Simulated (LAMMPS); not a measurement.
Atomistic model of a symmetric tilt boundary about [001] in Ni (fcc), boundary plane (13 5 0) of one grain on (13 -5 0) of the other.

Method: classical force field (static), pair style eam/alloy, file NiAlH_jea.eam.alloy; code LAMMPS.

The boundary energy (lowest found) is 1.24 J/m², the excess volume is 0.43 Å and the Σ is 97. The rotation about the axis is 42.08 °. The disorientation (full cubic symmetry) is 42.08 ° and the largest excess energy of an atom is 0.36 eV. The lattice constant at 0 K comes out as 3.520 Å. The cost comes out as very roughly 2.7 core-minutes.

Potential: file NiAlH_jea.eam.alloy of the LAMMPS distribution; its header cites Moody and Baskes, Modell Sim Mater Sci Eng, 3, 289-307 (1995).
